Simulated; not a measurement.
A working input for NbP (P1, 4 atoms in the cell) (DFT, PBE, plane waves, PAW files):

Input:
```yaml
crystal:
  lattice:
    - [-1.674925, 1.674925, 5.740110]
    - [1.674925, -1.674925, 5.740110]
    - [1.674925, 1.674925, -5.740110]
  atoms:
    - { symbol: Nb, position_ang: [-0.002512, -0.004016, 8.606778] }
    - { symbol: Nb, position_ang: [1.647656, -0.010544, 5.723848] }
    - { symbol: P, position_ang: [0.027810, 0.027841, 3.827092] }
    - { symbol: P, position_ang: [1.676895, -0.013282, 0.959838] }
basis:
  ecutwfc: 420.0
kpoints:
  mp_grid: { grid: [8, 8, 11] }
hamiltonian:
  xc: pbe
  pseudopotentials: { paw: { folder: ./paw }, kind: paw }
scf:
  occupations: { method: cold, width: 0.1 }
output:
  forces: true
  eigenvalues: true
  stress: true
```

The run converged in 8 iterations: free energy E − TS (on the zero of these files) -10620.1099 eV; pressure -0.91 GPa; largest force (vector length) 0.623 eV/Å. Each of these slips is then made, one at a time:

(1)
```diff
-  mp_grid: { grid: [8, 8, 11] }
+  mp_grid: { grid: [1, 1, 1] }
```

(2)
```diff
+    - { symbol: Nb, position_ang: [1.481047, -0.468237, 5.836791] }
```

Question: What happens in each case?

Answer: 
(1) A single k-point for a small cell of a semimetal. The run converged in 9 iterations without an error; against the sound input the free energy goes up by 1.25 eV/atom, the pressure goes from -0.91 to 4.27 GPa and the largest force goes from 0.623 to 2.559 eV/Å.

(2) An extra Nb atom entered far too close to the second Nb, though not on the same spot. The run converged in 9 iterations without an error; against the sound input the pressure goes from -0.91 to 3573 GPa and the largest force goes from 0.623 to 8481 eV/Å.

The starting cell comes from a database of computed structures (which also holds hypothetical and non-ambient phases and stackings), without a prior relaxation at this level. Its atoms were displaced at random from the sites of space group no. 109. Spin polarisation is off. The program's pressure includes its estimate of the finite-basis (Pulay) stress.

Left out of this page: 2 runs of the series outside the window shown, repeating another row's setting, or not comparable; 1 run of the series unsound by tests on forces, stress, charge or solver warnings; 1 run of the series held back from this collection.
